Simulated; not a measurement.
Surface: alpha-Al2O3(0001), fully hydroxylated, (sqrt3 x sqrt3)R30 cell, 3 oxygen layers, lowest OH layer fixed; cell 8.3 x 8.3 Å at 120°; about 4 Å thick over the host's atoms, 18 atoms held. Level of theory: PBE-D3(BJ) (plane waves to 420 eV, PAW). Sampling: 1x1x1 k points. The slab states were run without spin polarisation. No spin-orbit coupling. No Hubbard U. A thicker slab, a larger cell or a denser mesh can move such energies by a tenth of an eV or more. Barriers come from a climbing-image nudged elastic band between relaxed ends, or a saddle search from its top (force threshold 0.05 eV/Å), without zero-point or thermal terms. The saddle order is not shown. The ends were relaxed from one prepared geometry each.

The reaction: H2O attacks the fragment of TaF5 (twice exchanged) and HF forms. It starts from the surface left by an earlier step (the surface fragment of TaF5 exchanges a second ligand with a neighbouring O-H group), after HF has left. Bonds to break: Ta(a0)-F(a1), O(c0)-H(c1). Bonds to form or keep: Ta(a0)-O(c0), F(a1)-H(c1).

Relaxed start, atoms near the reaction:

| atom | x (Å) | y (Å) | z (Å) |
|---|---|---|---|
| O(1) | -1.850 | 2.792 | 6.290 |
| O(2) | -4.094 | 6.996 | 6.162 |
| O(3) | -3.869 | 4.221 | 6.335 |
| O(4) | 0.895 | 4.166 | 6.153 |
| O(5) | -1.581 | 0.061 | 6.153 |
| O(6) | -1.600 | 5.433 | 6.124 |
| O(7) | -4.040 | 1.461 | 6.254 |
| O(8) | -6.434 | 2.808 | 6.109 |
| Al(9) | -2.417 | 1.394 | 5.252 |
| Al(10) | -4.778 | 5.497 | 5.377 |
| Al(11) | -0.010 | 5.513 | 5.300 |
| Al(13) | -2.382 | 4.154 | 4.958 |
| O(16) | -3.139 | 2.682 | 4.025 |
| H(48) | 0.356 | 2.117 | 6.304 |
| H(50) | -3.121 | 7.012 | 6.246 |
| H(52) | 1.278 | 4.302 | 7.031 |
| H(53) | -1.377 | 0.303 | 7.071 |
| H(54) | -1.632 | 5.222 | 7.071 |
| H(55) | -4.749 | 2.079 | 5.941 |
| H(56) | -6.330 | 2.985 | 7.057 |
| Ta(a0) | -3.199 | 3.021 | 7.670 |
| F(a1) | -2.196 | 4.378 | 8.557 |
| F(a3) | -2.425 | 1.426 | 8.483 |
| F(a4) | -5.017 | 2.818 | 8.357 |
| O(c0) | -3.430 | 2.947 | 10.459 |
| H(c1) | -2.936 | 2.115 | 10.563 |
| H(c2) | -4.365 | 2.681 | 10.500 |

### Question
Is there a barrier, and what are it and the reaction energy?

### Answer
Barrier 0.58 eV forward and 0.42 eV back, reaction energy +0.15 eV (the top comes from a saddle search started at the highest image of an unfinished band).

### Question
How long are the bonds that change, at the top of the path?

### Answer
```json
[
 {"pair": "Ta(a0)-F(a1)", "start (Å)": "1.91", "top (Å)": "2.59", "end (Å)": "3.94"},
 {"pair": "Ta(a0)-O(c0)", "start (Å)": "2.80", "top (Å)": "2.07", "end (Å)": "1.97"},
 {"pair": "F(a1)-H(c1)", "start (Å)": "3.11", "top (Å)": "1.12", "end (Å)": "0.98"},
 {"pair": "O(c0)-H(c1)", "start (Å)": "0.97", "top (Å)": "1.23", "end (Å)": "1.52"}
]
```

Here TaF5 is the monomer.
